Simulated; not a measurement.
**Relaxation of the atoms of Na2Te (Fm-3m, 3 atoms in the cell) at several settings**

```yaml
crystal:
  lattice:
    - [0.00000, 3.72344, 3.72344]
    - [3.72344, 0.00000, 3.72344]
    - [3.72344, 3.72344, 0.00000]
  atoms:
    - { symbol: Na, position: [0.25000, 0.25000, 0.25000] }
    - { symbol: Na, position: [0.75000, 0.75000, 0.75000] }
    - { symbol: Te, position: [0.00000, 0.00000, 0.00000] }
```

Base: r2SCAN, default PAW files made with PBE. Its settings: kpoints.mp_grid.grid = 5 5 5; hamiltonian.xc = r2scan; hamiltonian.pseudopotentials = {kind: paw} (the program's default PAW files); scf.occupations.method = gaussian; scf.occupations.width = 0.05 eV. Starting volume 34.41 Å³ per atom.

Each line gives the change from the base single point and the result:

- atoms moved at random; relax: default → atoms; relax.f_tol: default → 0.1 eV/Å: pressure -1.20 GPa; largest force (vector length) 0.101 eV/Å; the final positions are the displaced starting ones, since every force component there was already below 0.1 eV/Å; free energy against the base single point 1.1 meV/atom, which is thus that of the unrelaxed displacement.
- atoms moved at random; scf.convergence.dr2_threshold: default (1e-07 eV) → 0.001 eV; relax: default → atoms; relax.f_tol: default → 0.03 eV/Å: pressure -1.22 GPa; largest force (vector length) 0.001 eV/Å; relaxation steps 3; free energy against the base single point 0.0 meV/atom.

The starting cell comes from a database of computed structures (which also holds hypothetical and non-ambient phases and stackings), without a prior relaxation at this level. Its lattice was rescaled by a random factor within 2.5 % of one. The program's pressure includes its estimate of the finite-basis (Pulay) stress.

Left out of this page: 1 run of the series outside the window shown, repeating another row's setting, or not comparable.

Keys are those of the program.
